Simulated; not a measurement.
A structure of (SiC)2/(AlN)8 zinc blende (110) superlattice on SiC (AlN held in this type, which need not be the stable form) off equilibrium:

```
CELL_PARAMETERS angstrom
      3.09705     0.00000     0.00000
      0.00000     4.37979     0.00000
      0.00000     0.00000    15.58432
ATOMIC_POSITIONS crystal
  Si 0.00000 0.98275 0.00131
  C  0.50000 0.22681 0.00071
  Si 0.50000 0.48275 0.09807
  C  0.00000 0.72681 0.09867
  Al 0.00000 0.99726 0.19773
  N  0.50000 0.25238 0.19919
  Al 0.50000 0.50670 0.29899
  N  0.00000 0.75673 0.29973
  Al 0.00000 0.00669 0.39964
  N  0.50000 0.25713 0.39919
  Al 0.50000 0.50661 0.49947
  N  0.00000 0.75694 0.49977
  Al 0.00000 0.00661 0.59992
  N  0.50000 0.25694 0.59961
  Al 0.50000 0.50669 0.69974
  N  0.00000 0.75713 0.70019
  Al 0.00000 0.00670 0.80039
  N  0.50000 0.25673 0.79965
  Al 0.50000 0.49726 0.90165
  N  0.00000 0.75238 0.90020
```

The numbers are results of PBE (plane waves to 420 eV, PAW), not measurements. Scalar-relativistic, without spin–orbit coupling. Its k-point mesh 8×6×2, Fermi–Dirac width 0.01 eV.

**Question.** What forces act on the atoms (eV/Å, in the order given), and what is the pressure?

**Answer.** 
| atom | Fx | Fy | Fz |
|---|---|---|---|
| Si1 | 0.000 | -0.098 | -0.498 |
| C2 | 0.000 | -0.553 | 0.751 |
| Si3 | 0.000 | -0.098 | 0.498 |
| C4 | 0.000 | -0.553 | -0.751 |
| Al5 | 0.000 | 0.106 | 0.562 |
| N6 | 0.000 | 0.535 | -0.667 |
| Al7 | 0.000 | 0.026 | 0.107 |
| N8 | 0.000 | 0.014 | 0.034 |
| Al9 | 0.000 | -0.063 | -0.033 |
| N10 | 0.000 | 0.023 | -0.022 |
| Al11 | 0.000 | -0.038 | 0.006 |
| N12 | 0.000 | 0.050 | 0.002 |
| Al13 | 0.000 | -0.038 | -0.006 |
| N14 | 0.000 | 0.050 | -0.002 |
| Al15 | 0.000 | -0.063 | 0.033 |
| N16 | 0.000 | 0.023 | 0.022 |
| Al17 | 0.000 | 0.026 | -0.107 |
| N18 | 0.000 | 0.014 | -0.034 |
| Al19 | 0.000 | 0.106 | -0.562 |
| N20 | 0.000 | 0.535 | 0.667 |

Pressure: 1.29 GPa.
